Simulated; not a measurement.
Worked calculations on one periodic cell of amorphous Al$_{30}$O$_{48}$H$_{6}$: Al30O48H6, 84 atoms, volume 894.6 Å³, made by a melt-quench on the CHGNet potential and relaxed with DFT. Method: PBE, scalar-relativistic without spin-orbit coupling (plane waves to 420 eV, PAW). Sampling: a 2×2×2 Γ-centred mesh; Fermi-Dirac width 0.02 eV; no spin polarisation. The cell is small and was quenched far faster than a real film, so it is one sample of the glass.

Problem. What are its mass density and number density?

Solution. Mass: 30 × 26.982 + 48 × 15.999 + 6 × 1.008 = 1583.4 u. With 1 u/Å³ = 1.66054 g/cm³ the density is 1583.4 × 1.66054 / 894.6 = 2.94 g/cm³; the number density is 84 / 894.6 = 0.0939 atoms/Å³.

Problem. Count formal charges (Al +3, O -2, H +1). What does the count lead one to expect at the Fermi level, and what does the calculation give?

Solution. 30 × (+3) + 48 × (-2) + 6 × (+1) = 0. The charges balance, so the anion-derived valence states can be full and a gap can open. The calculation finds a gap of 3.16 eV between the highest filled and lowest empty level on this mesh. The cell has 0 cation-cation bonds.

Four energies for an added electron at PBE on the zone centre alone (charged cells in a uniform background, spin-polarised): neutral at the neutral geometry -43559.452 eV; charged at the neutral geometry -43551.274 eV; charged and relaxed -43551.295 eV; neutral at the charged geometry -43559.429 eV.

Problem. Find the two relaxation energies and their sum, the reorganisation energy.

Solution. On charging: -43551.274 − (-43551.295) = 0.02 eV. On discharging: -43559.429 − (-43559.452) = 0.02 eV. The sum is 0.04 eV. Each difference is between equal charges, so the background's constant drops out. The carrier's level spreads over 69 atoms' worth; the sum and the spread are to be read together: a spread-out carrier moves atoms little.

Four energies for a hole at PBE on the zone centre alone (charged cells in a uniform background, spin-polarised): neutral at the neutral geometry -43559.452 eV; charged at the neutral geometry -43564.086 eV; charged and relaxed -43564.375 eV; neutral at the charged geometry -43558.966 eV.

Problem. Find the two relaxation energies and their sum, the reorganisation energy.

Solution. On charging: -43564.086 − (-43564.375) = 0.29 eV. On discharging: -43558.966 − (-43559.452) = 0.49 eV. The sum, taken before rounding, is 0.77 eV. Each difference is between equal charges, so the background's constant drops out. The interaction of the charge with its periodic images does not, since it changes as the atoms relax and screen the charge; no image-charge correction is made, so the sum holds for this small cell only. The carrier's level spreads over 5 atoms' worth; a large sum goes with a carrier that has localised and pulled its neighbours along.
